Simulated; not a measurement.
# ScCuO2, response to strain

Take ScCuO$_{2}$ (space group P6_3/mmc, No. 194; a = 3.2028 Å, c = 11.2844 Å) as the base. Axes: x lies along a and z along c of the hexagonal cell.

Strains are applied to the cell and any free atomic positions relax.

Method: PBEsol, PAW, 420 eV (scalar-relativistic without spin-orbit coupling).

Notes on the quantities. pressure: mean of the normal stresses, compression positive; energy relative to the base: free energy F.

```json
[
 {"variant": "base", "volume per atom": "12.53 Å³", "pressure": "0.00 GPa", "band gap": "2.33 eV", "energy relative to the base": "0 meV/atom"},
 {"variant": "isotropic strain −3.20 %", "volume per atom": "11.37 Å³", "pressure": "18.88 GPa", "band gap": "2.32 eV", "energy relative to the base": "+63 meV/atom"},
 {"variant": "isotropic strain −1.70 %", "volume per atom": "11.90 Å³", "pressure": "9.00 GPa", "band gap": "2.32 eV", "energy relative to the base": "+17 meV/atom"},
 {"variant": "isotropic strain +1.06 %", "volume per atom": "12.93 Å³", "pressure": "-4.63 GPa", "band gap": "2.33 eV", "energy relative to the base": "+6.0 meV/atom"},
 {"variant": "uniaxial strain ε_yy = −0.83 %", "volume per atom": "12.43 Å³", "pressure": "1.13 GPa", "band gap": "2.30 eV", "energy relative to the base": "+0.6 meV/atom"}
]
```

Stability against distortions was not tested. No Hubbard U is applied. The final runs are not spin-polarised.
